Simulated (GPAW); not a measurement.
σyy against uniaxial strain in zinc-blende CdSe (space group 216): C12 (GPAW, PBE)

```yaml
crystal:
  lattice:
    - [0.00000, 3.09359, 3.09359]
    - [3.04719, 0.00000, 3.09359]
    - [3.04719, 3.09359, 0.00000]
  atoms:
    - { symbol: Cd, position: [0.00000, 0.00000, 0.00000] }
    - { symbol: Se, position: [0.75000, 0.75000, 0.75000] }
```

Method: PBE, GPAW PAW datasets PBE (gpaw-data 1.0.1) (plane waves; GPAW 25.7.0). Settings: mode = pw; ecut = 585 eV; xc = PBE; kpts = 10 10 10; mesh shift (steps) = 0 0 0; occupations.name = fermi-dirac; occupations.width = 0.01 eV; nbands = -8; convergence.density = 1e-06 e/electron; convergence.energy = 1e-06 eV/electron; convergence.bands = -6; symmetry.symmorphic = false; symmetry.tolerance = 0.0005; maxiter = 100. The cell above is the first row's. The rows stretch one cube axis (x) by the strain ε and hold the other two. Stress is positive in tension. In all rows fractional positions and the k mesh are held.

```csv
ε (%),σyy (GPa)
-1.5,?
-1.0,-0.387
-0.5,-0.181
0.0,0.020
0.5,0.213
1.0,0.400
1.5,0.581
2.0,0.755
```

Problem. Fit σyy against ε with a parabola, and predict the withheld value at ε = -1.5.

Solution. Least squares gives σyy = 0.0195 + 0.39367·ε - 0.01295·ε². Residuals (row less fit): 0.0001, -0.0004, 0.0005, -0.0001, -0.0002, 0.0001, 0.0000; standard error 0.0004 (degrees of freedom: 4). The slope at ε = 0, 0.39367 GPa per cent, gives C12 ≈ 100 × 0.39367 = 39 GPa, for the static lattice. At the withheld row, σyy = 0.0195 + 0.39367 × (-1.5) - 0.01295 × (-1.5)² = -0.6001 GPa. The calculation gives -0.601 GPa, 0.0009 GPa below the prediction (0.1 % of the range of σyy in the table). The row lies outside the fitted rows, so this is an extrapolation. From the scatter of the fitted rows alone, a prediction at this place has a standard error of 0.0007 GPa, so the miss is 1.3 times that.

Carrying the step between the two nearest rows on in a straight line would have given -0.593, off by 0.008; series whose last step already gives the withheld value aren't shown. The reference cell has the volume at which an earlier scan in this program and functional put its minimum by a fit. This is one of two polymorphs. The runs keep the symmetry of the cell, so they don't test it for distortions. The unstrained cell stands at a pressure of -0.02 GPa, and the constants belong to that pressure. By symmetry this strain leaves no force on the atoms; the largest in the rows is 0.000 eV/Å. Cutoffs and mesh are single choices, not tested for convergence of this quantity. Series with a scatter that would blur these digits, or in which a gap closes, are not shown. Strain series were run only where this level's volume lies within 10 % of a first guess from the measured size.
